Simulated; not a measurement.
**Al: Y on a Al site, symmetric start**

Take an 8-atom supercell of Al in the fcc (Cu type) structure (space group Fm-3m, No. 225; a = 4.040 Å) at its relaxed geometry as the base.

Modification: one Al atom is replaced by Y, atoms relaxed at fixed cell.

Computed with DFT with PBE, PAW potentials and a 420 eV plane-wave cutoff, scalar-relativistic without spin-orbit coupling, earlier PAW set. Γ-centred 7×7×7 mesh, Fermi–Dirac width 0.05 eV.

```json
{
 "pressure": "9.5 GPa (base -0.2 GPa)",
 "energy_gained_by_relaxation": "0.00 eV",
 "largest_displacement_of_a_host_atom_from_its_site_in_the_perfect_cell": "0.00 Å"
}
```

Final structure:

```
CELL_PARAMETERS angstrom
      0.00000     4.03999     4.03999
      4.03999     0.00000     4.03999
      4.03999     4.03999     0.00000
ATOMIC_POSITIONS crystal
  Y  0.00000 0.00000 0.00000
  Al 0.00000 0.00000 0.50000
  Al 0.00000 0.50000 0.00000
  Al 0.00000 0.50000 0.50000
  Al 0.50000 0.00000 0.00000
  Al 0.50000 0.00000 0.50000
  Al 0.50000 0.50000 0.00000
  Al 0.50000 0.50000 0.50000
```

In so small a cell the defect repeats every few ångströms: this is an ordered compound, not a dilute defect. The defect started on the symmetric site and kept its symmetry, so it may sit on a saddle. In this cell symmetry fixes every atom's position, so the zero displacement and relaxation energy are forced and don't show how Y would push its neighbours away in dilute Al. The final runs are not spin-polarised. The defect cell is not spin-polarised.
